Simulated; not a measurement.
```
CdI2
1.0
    4.26337     0.00000     0.00000
   -2.13168     3.69218     0.00000
    0.00000     0.00000     6.85659
Cd I
1 2
Cartesian
  0.00000   0.00000   0.00000
  0.00000   2.46146   1.72420
  2.13168   1.23073   5.13239
```

No spin polarisation.

All numbers come from PBE-D3(BJ), without spin-orbit coupling. k-mesh 9×9×5 (Γ-centred); smearing 0.05 eV (Fermi–Dirac).

What space group does the calculation give?

P-3m1 (No. 164).

Estimate the width of the top valence band.

1.11 eV.

Estimate the smallest direct gap.

2.54 eV.

Predict the gap character, with the band edges sought only on the points of the k-mesh.

Indirect, k = (0, 0.111, -0.200) in the run's primitive reciprocal basis → k = (0, 0.444, 0.400) in the run's primitive reciprocal basis. The 9×9×5 mesh holds none of the zone-boundary points M, L and A, so the true band edges can lie off these points.

With I present, leaving out spin-orbit coupling can change the band edges. The cells carry an imposed strain or load. Whether these cells are dynamically stable was not tested. The cell was made from CdI2 in the CdI2 type structure (space group P-3m1, No. 164; layered, stacked along the Cartesian z axis) by this change: isotropic strain +0.50 %.
